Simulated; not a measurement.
O2 on the 1x1 (10-10) surface of wurtzite GaN (cut with top plane Ga + N), one in a 2x1 cell, started at the site 'hollow Ga'

Host crystal: wurtzite GaN, with a band gap (PBE, scalar-relativistic without spin-orbit coupling).

The numbers are results of PBE with D3(BJ) dispersion (plane waves to 420 eV, PAW), not measurements.

Model: 34-atom slab, 9.3 Å thick at the start under the adsorbate (thin: gaps and levels are the slab's own), 3x4x1 mesh, Fermi-Dirac 0.01 eV, dipole correction, 16 atoms held, the rest relaxed; no symmetry held; spin-polarised from one start with parallel moments (other orders not tried), ending with 2.0 μB a cell; orders that need a larger cell were not tried, no spin-orbit, no U. The slab shows no gap over 0.04 eV on its mesh. At the end it is bonded to 2 Ga. In D3-corrected PBE it is, or lies within 0.03 eV of, the lowest of the starts that converged.

```
Item                                                                                                                                             Result
--------------------------------------------------------------------------------------  ---------------------------------------------------------------
adsorption energy against O2(g)                                                                                                                -0.40 eV
work function of the top face                                                                                                                   6.38 eV
change of the step from the bottom to the top vacuum level, against the clean slab                                                              0.86 eV
energy released by relaxation                                                                                                                   1.49 eV
height of the binding atom over the mean of the host atoms within 0.3 Å of the top one                                                       3.539 bohr
nearest host atoms of the binding atom                                                                          Ga at 2.09 Å, N at 2.86 Å, Ga at 2.91 Å
largest move of a host atom                                                                                                                      0.22 Å
note                                                                                    in the relaxation the adsorbate left its starting site by 2.3 Å
cost                                                                                                             about 90 core-minutes (a rough figure)
```

A negative adsorption energy means that the adsorbate is more stable on the surface than in its reference.
